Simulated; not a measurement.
A computed series for V2GeC: response to strain

Consider V2GeC (space group P6_3/mmc, No. 194; a = 2.969 Å, c = 12.087 Å; a cell from a computed database, its experimental status unchecked). Axes: x lies along a and z along c of the hexagonal cell.

Strains are applied to the cell and any free atomic positions relax; under biaxial strain the out-of-plane vector relaxes too.

Computed with PBEsol (PAW, no SOC).

Notes on the quantities. energy relative to the base: free energy F; pressure: mean of the normal stresses, compression positive.

| change | largest internal atomic displacement | energy relative to the base | pressure |
|---|---|---|---|
| base | – | 0 meV/atom | 0.0 GPa |
| biaxial strain +0.23 %, plane normal [001], relaxed out of plane | – | – | (withheld) |
| isotropic strain −5.52 % | 0.053 Å | +0.244 eV/atom | 50.7 GPa |
| isotropic strain −5.18 % | 0.051 Å | +0.212 eV/atom | 46.4 GPa |
| uniaxial strain ε_zz = −3.53 % | 0.019 Å | +15 meV/atom | 8.1 GPa |

Question: Complete the table.

Answer: 
- biaxial strain +0.23 %, plane normal [001], relaxed out of plane, pressure: -0.5 GPa

Without a gap, meshes like the base's 18×18×4 leave anisotropic stresses uncertain by several tenths of a GPa, and small strain energies with them. No phonon test of stability was made. Starting moments died away, wholly or in part, for the base; another magnetic solution may exist. The final runs are not spin-polarised.
